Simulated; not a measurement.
Subject: the energy of the reaction as written. Reaction: 2 cell B → cell A. The sign is products less reactants.

Cell A: two nearly flat, graphite-like layers of ZnO, stacked as along (0001) of wurtzite (P6₃mc) but without its buckling, 4 atoms, hexagonal cell of 3.26 Å (9.2 Å²), symmetry P-3m1, 2.5 Å thick under 16 Å of vacuum, in-plane vectors held at the crystal's; planes from bottom to top: ZnO × 2; each O bound to 3 Zn at 1.88 Å within its layer; spin state with PBE: run without spin, k-point mesh 16×16×1.
```xyz
4
Lattice="3.2553 0.0000 0.0000 -1.6277 2.8192 0.0000 0.0000 0.0000 18.3941" Properties=species:S:1:pos:R:3 pbc="T T T"
Zn     0.0000     1.8795     8.0007
O      1.6277     0.9397     7.9311
O      0.0000     1.8795    10.4630
Zn     1.6277     0.9397    10.3934
```

Cell B: one free-standing, flat, graphite-like layer of ZnO, with the in-plane lattice of wurtzite (P6₃mc) (0001) but without its buckling, 2 atoms, hexagonal cell of 3.26 Å (9.2 Å²), symmetry P-6m2, 0.0 Å thick under 16 Å of vacuum, in-plane vectors held at the crystal's; planes from bottom to top: ZnO, all atoms in one plane; spin state with PBE: run without spin, k-point mesh 16×16×1.
```xyz
2
Lattice="3.2553 0.0000 0.0000 -1.6277 2.8192 0.0000 0.0000 0.0000 16.0000" Properties=species:S:1:pos:R:3 pbc="T T T"
Zn     0.0000     1.8795     8.0000
O      1.6277     0.9397     8.0000
```

All numbers come from an electronic-structure code, plane waves with PAW, its PAW set soft_1, cutoff 420 eV, 500 eV for r2SCAN. The structures are at rest with PBE+D3(BJ), within the held lattices; other levels are single points on them. Neutral cells; Fermi-Dirac smearing of at most 0.10 eV in the solids, energies taken to zero width. The lattices are those relaxed with PBE+D3(BJ) or held as stated, so at other levels the solids can be strained, which adds to the spread. A dispersion term (D3(BJ), or D4 for r2SCAN) was computed beside these levels and is taken off wherever the name lacks it. Static lattices, no vibrational contributions. Values are for these cell sizes. Cell A has symmetry P-3m1 and got no random move, so less symmetric positions, which may lie lower, weren't tried. Cell B has symmetry P-6m2 and got no random move, so less symmetric positions, which may lie lower, weren't tried.

Q: What is the computed value (r2SCAN)?

A: -0.48 eV, for 2 cell B → cell A.

Q: How does the value move with the functional?

A: 
```tsv
Method	value (eV)	less r2SCAN
PBE	-0.21	0.27
PBE+D3(BJ)	-0.45	0.03
r2SCAN+D4	-0.58	-0.10
```

The levels span 0.37 eV, from r2SCAN+D4 (-0.58) to PBE (-0.21).
